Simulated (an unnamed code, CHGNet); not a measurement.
**How the lattice parameter c of quartz-high SiO₂ (high-temperature phase) moves with the method**

No measured value is used here.

```json
[
 {"level (code)": "CHGNet-r²SCAN", "value (Å)": "5.519"},
 {"level (code)": "LDA (unnamed code)", "value (Å)": "…"},
 {"level (code)": "PBE (unnamed code)", "value (Å)": "5.586"},
 {"level (code)": "PBEsol-D3(BJ) (unnamed code)", "value (Å)": "5.548"},
 {"level (code)": "r²SCAN+rVV10 (unnamed code)", "value (Å)": "5.535"}
]
```

Q: Complete the blanks.

A: 
- LDA (unnamed code), value (Å): 5.525

LDA, PBE, PBEsol-D3(BJ), r²SCAN+rVV10: symmetry holds this phase in the static calculation, where it need not be a minimum. Cutoffs differ between the levels. The unnamed code's density-functional and Hartree–Fock values are scalar-relativistic unless marked +SOC, with PAW data made under PBE.

Machine-learned potentials (CHGNet-r²SCAN) are trained on DFT data: a solid inside that data is no test of them.
